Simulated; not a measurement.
**Pressure series in GeO2**

The parent structure is GeO2 (space group P3_121, No. 152; a = 4.9887 Å, c = 5.6753 Å).

Cell and atoms are relaxed at each pressure.

Computed with r2SCAN, spin-orbit coupling left out.

Computed cases, in order: pressure −2 GPa; pressure −1 GPa; 0 GPa (base); pressure 9 GPa; pressure 18 GPa; pressure 30 GPa; pressure 45 GPa; pressure 60 GPa.

**Question.** Between which two neighbouring cases does the gap turn between direct and indirect?

**Answer.** Between pressure 30 GPa (4.24 eV, indirect, k = (0.125, 0.125, 0) in the run's primitive reciprocal basis → Γ) and pressure 45 GPa (4.11 eV, direct at Γ). The whole series: pressure −2 GPa: 4.11 eV, indirect, K → Γ; pressure −1 GPa: 4.17 eV, indirect, K → Γ; 0 GPa (base): 4.22 eV, indirect, K → Γ; pressure 9 GPa: 4.32 eV, indirect, M → Γ; pressure 18 GPa: 4.31 eV, indirect, K–Γ (38 % along) → Γ; pressure 30 GPa: 4.24 eV, indirect, k = (0.125, 0.125, 0) in the run's primitive reciprocal basis → Γ; pressure 45 GPa: 4.11 eV, direct at Γ; pressure 60 GPa: 3.94 eV, direct at Γ.

Load acts through the strain it causes; cell and atoms are relaxed under it. Stability against distortions was not tested. Competing high-pressure phases were not computed.
